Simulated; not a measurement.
A calculation on TiO2 (P4₂/mnm, No. 136, rutile; 12 atoms in the cell that was run, 6 in the conventional cell that a and c describe; start mp-1041565) returned lattice constant a 4.584 Å, lattice parameter c 2.951 Å, cohesive energy 6.91 eV/atom.

Which level of theory produced these numbers?
A. r²SCAN+rVV10
B. PBE-D3(BJ)
C. PBEsol
D. LDA

A, r²SCAN+rVV10

The others give: PBEsol 4.591 Å, 2.939 Å, 7.32 eV/atom; LDA 4.548 Å, 2.917 Å, 8.09 eV/atom; PBE-D3(BJ) 4.608 Å, 2.954 Å, 7.10 eV/atom.

Unless a cell is named, each level is at its own relaxed cell (LDA 10.06, PBE-D3(BJ) 10.46, PBEsol 10.33, r²SCAN+rVV10 10.34 Å³/atom).

Caveats: the relaxation could not lower the start's symmetry, so the cell can be a saddle point above a distorted one (PBEsol, LDA, PBE-D3(BJ), r²SCAN+rVV10). The program's density-functional and Hartree–Fock values are scalar-relativistic unless marked +SOC, with PAW data made under PBE.

A start named mp-… is a Materials Project structure, which need not be a measured phase.
